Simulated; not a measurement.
# Alloy series in SnSe2

Consider SnSe2 in the CdI2 type structure (space group P-3m1, No. 164; a = 3.826 Å, c = 6.231 Å; layered, stacked along the Cartesian z axis).

The other end (x = 1) is SnO2 in the CdI2 type structure (space group P-3m1, No. 164; a hypothetical phase, not in the database extracts checked; layered, stacked along the Cartesian z axis): 13.16 Å³/atom, gap 2.52 eV; this end may not be an ambient phase.

O replaces a fraction x of Se; each row is one arrangement (x, atoms in the cell, starting space group or random), fully relaxed.

Level of theory: r2SCAN+rVV10 (plane waves to 500 eV, PAW, no spin-orbit coupling).

Notes on the quantities. mixing energy: good to about 0.01 eV/atom, as meshes or grids differ; against an end that may be hypothetical; gap character: in this cell's own zone, which can be folded; bowing parameter b of this ordering: Eg = [1−x] Eg[0] + x Eg[1] − b x [1−x].

```csv
change,mixing energy,gap character,bowing parameter b of this ordering,volume per atom
base,–,–,–,26.33 Å³
"x(O) = 0.333, 9 atoms, R3",+174 meV/atom,"indirect, T → Γ",4.5 eV,22.61 Å³
"x(O) = 0.333, 9 atoms, C2/m",+61 meV/atom,"indirect, A → V₂",1.6 eV,23.35 Å³
"x(O) = 0.375, 12 atoms, P3m1",+0.23 eV/atom,–,–,20.54 Å³
"x(O) = 0.375, 12 atoms, P1",[?],[?],1.3 eV,[?]
```

Q: Complete the table.

A: 
- x(O) = 0.375, 12 atoms, P1, mixing energy: +82 meV/atom
- x(O) = 0.375, 12 atoms, P1, gap character: indirect, Y → Γ
- x(O) = 0.375, 12 atoms, P1, volume per atom: 22.81 Å³

These are small ordered cells, not random alloys; other orderings at the same x differ. No phonon test of stability was made. The final runs are not spin-polarised. The zero or small gap of the P3m1 arrangement of Sn4Se5O3 can change with the level of theory; the P1 arrangement has a clear gap. Labels are those of the standard path for the cell's own space group.

The program is a quantum-chemistry and plane-wave code.
